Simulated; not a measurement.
Consider SnSe₂ in the CdI2 type structure (space group P-3m1, No. 164; layered, stacked along the Cartesian z axis).

```
CELL_PARAMETERS angstrom
      3.84018     0.00000     0.00000
     -1.92009     3.32569     0.00000
      0.00000     0.00000     6.00656
ATOMIC_POSITIONS crystal
  Sn 0.00000 0.00000 0.00000
  Se 0.33333 0.66667 0.26530
  Se 0.66667 0.33333 0.73470
```

The values are results of PBE-D3(BJ)/PAW, no spin-orbit coupling, not measurements.

Before the change:

The gap character is indirect, K–Γ (79 % along) → k = (0, 0.400, 1/3) in the run's primitive reciprocal basis. The smallest direct gap comes out as 0.82 eV and the pressure comes out as 0.00 GPa.

Modification: every lattice vector is stretched by 1.50 %, atoms relaxed at fixed cell.

Question: What does the calculation give for the energy relative to the base, gap character, smallest direct gap, pressure and mean gap deformation potential ΔEg/Δln V (Eg being the fundamental gap) after the change?

Answer: The energy goes up by 6.2 meV/atom; the gap character is still indirect, K–Γ (79 % along) → k = (0, 0.400, 1/3) in the run's primitive reciprocal basis; the smallest direct gap falls by 0.16 eV, from 0.82 eV to 0.66 eV; the pressure (mean of the normal stresses, compression positive) goes from zero to -1.61 GPa; the mean gap deformation potential ΔEg/Δln V comes out as +1.7 eV, since the fundamental (indirect) gap widens from 0.36 eV to 0.44 eV while the direct gap shrinks.

The stretched cell carries an imposed strain. No phonon test of stability was made.
